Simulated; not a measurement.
AlB2-type AlB₂ was calculated with PBE (PAW).

Numerical settings: plane-wave cutoff 520 eV, 18×18×12 k mesh (along the axes of the cell as run), Fermi–Dirac smearing 0.1 eV, perturbation theory, scalar-relativistic PAW data made under PBE.

The cell has the measured lattice parameters. Conventional cell: a = 3.0062 Å, b = 3.0062 Å, c = 3.2548 Å, α = 90.00°, β = 90.00°, γ = 120.00°.

```
CELL_PARAMETERS angstrom
      3.00620     0.00000     0.00000
     -1.50310     2.60345     0.00000
      0.00000     0.00000     3.25480
ATOMIC_POSITIONS crystal
  Al 0.00000 0.00000 0.00000
  B  0.66667 0.33333 0.50000
  B  0.33333 0.66667 0.50000
```

Harmonic phonon frequencies (cm⁻¹; i marks an imaginary mode):

```
q point                          frequencies
-------  -----------------------------------
Γ              0 0 0 296 296 430 499 970 970
M        211 212 337 361 395 466 813 819 892
K        263 293 293 407 407 656 732 732 908
A        174 174 191 191 432 460 524 991 991
L        240 267 306 348 487 489 808 813 902
H        258 258 300 494 494 663 704 704 932
```

No imaginary mode appears at these points.

Note: the cell isn't this level's own, so it is under some stress, which shifts stiffness and frequencies.

The program is a quantum-chemistry and plane-wave code.
